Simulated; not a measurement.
A periodic cell of Ba (bcc) whose third vector is tilted, so that it holds one planar fault; atoms relaxed along the normal.

```
CELL_PARAMETERS angstrom
      5.02100     0.00000     0.00000
      0.00000     7.10076     0.00000
      1.25525     1.77519    14.20153
ATOMIC_POSITIONS crystal
  Ba 0.78273 0.78273 0.86910
  Ba 0.28273 0.28273 0.86910
  Ba 0.96727 0.46727 0.13090
  Ba 0.46727 0.96727 0.13090
  Ba 0.90577 0.90577 0.37691
  Ba 0.40577 0.40577 0.37691
  Ba 0.84423 0.34423 0.62309
  Ba 0.34423 0.84423 0.62309
```

k-points: Γ-centred 8×6×3 mesh; occupations: Fermi-Dirac, 0.10 eV; spin polarisation not allowed. No spin-orbit coupling.

Task: By how much is the crystal slipped, and what fault energy does PBE give against the unslipped cell?

Result: On the {110} plane the upper crystal moved by 6/12 of 1/2<111>, a shift of (1.26, 1.78) Å; the fault energy is 120 mJ/m² at the held height of the stack.
